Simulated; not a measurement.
We consider SiO₂ (C2/c, No. 15, 18 atoms in the cell; start mp-12787), described by r²SCAN+rVV10 (PAW).

Numerical settings: plane-wave cutoff 500 eV, 10×10×6 k mesh (along the axes of the cell as run), Fermi–Dirac smearing 0.05 eV, scalar-relativistic PAW data made under PBE.

Cell (relaxed at this level):

```yaml
crystal:
  lattice:
    - [6.82576, -2.39299, 0.04447]
    - [6.82576, 2.39299, 0.04447]
    - [-5.40320, 0.00000, 6.65276]
  atoms:
    - { symbol: Si, position: [0.42938, 0.90334, 0.65017] }
    - { symbol: Si, position: [0.57062, 0.09666, 0.34983] }
    - { symbol: Si, position: [0.09666, 0.57062, 0.84983] }
    - { symbol: Si, position: [0.90334, 0.42938, 0.15017] }
    - { symbol: Si, position: [0.96086, 0.03914, 0.25000] }
    - { symbol: Si, position: [0.03914, 0.96086, 0.75000] }
    - { symbol: O, position: [0.70394, 0.17694, 0.32371] }
    - { symbol: O, position: [0.29606, 0.82306, 0.67629] }
    - { symbol: O, position: [0.82306, 0.29606, 0.17629] }
    - { symbol: O, position: [0.17694, 0.70394, 0.82371] }
    - { symbol: O, position: [0.26747, 0.95217, 0.42951] }
    - { symbol: O, position: [0.73253, 0.04783, 0.57049] }
    - { symbol: O, position: [0.04783, 0.73253, 0.07049] }
    - { symbol: O, position: [0.95217, 0.26747, 0.92951] }
    - { symbol: O, position: [0.20554, 0.37397, 0.32115] }
    - { symbol: O, position: [0.79446, 0.62603, 0.67885] }
    - { symbol: O, position: [0.62603, 0.79446, 0.17885] }
    - { symbol: O, position: [0.37397, 0.20554, 0.82115] }
```

Task: Give the computed band gap.

Result: 
* **band gap**: 6.63 eV (on the SCF k mesh)

Note: the relaxation could not lower the start's symmetry, so the cell can be a saddle point above a distorted one.

Static lattice: no zero-point or thermal effects.

A start named mp-… is a Materials Project structure, which need not be a measured phase.
